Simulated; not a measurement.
Start from AgI in the rock salt structure (space group Fm-3m, No. 225; a model cell, its experimental status unchecked).

```yaml
crystal:
  lattice:
    - [0.00000, 3.01558, 3.01558]
    - [3.01558, 0.00000, 3.01558]
    - [3.01558, 3.01558, 0.00000]
  atoms:
    - { symbol: Ag, position: [0.50000, 0.50000, 0.50000] }
    - { symbol: I, position: [0.00000, 0.00000, 0.00000] }
```

Cartesian axes are those of the cell as printed.

Method: DFT with PBE-D3(BJ), PAW potentials and a 420 eV plane-wave cutoff, without spin-orbit coupling.

Base values:

Electron mass: 0.44 mₑ along k, 0.22 mₑ across (at X)
Pressure: 0.00 GPa
Valley order: X along ⟨100⟩ 0.55 eV; Γ 1.06 eV
Smallest direct gap: 2.52 eV

Perturbation: a pure shear with ε_yz = ε_zy = 0.0030; the atoms relax in the strained cell.

Estimate the effect on the electron mass.

The electron mass stays 0.44 mₑ along k, 0.22 mₑ across (at X).

What does the calculation give for the pressure after the change?

The pressure (mean of the normal stresses, compression positive) remains 0.00 GPa.

Estimate the effect on the valley order.

The valley order (the lowest conduction-band minima on the path, energy above the VBM, named in the base's zone) goes from X along ⟨100⟩ 0.55 eV; Γ 1.06 eV to X along [100] 0.55 eV; X along [010] 0.55 eV; Γ 1.05 eV.

Estimate the effect on the smallest direct gap.

The smallest direct gap shrinks by 0.02 eV to 2.50 eV.

Spin-orbit coupling, missing from the scalar runs, can matter with I. Effective masses come from finite differences of ±0.01 Å⁻¹. Along k means along the line from Γ to the band edge. Stability against distortions was not tested. The base started in Pnma and relaxed to Fm-3m at this level. This is not the structure that AgI has at room temperature and ambient pressure.
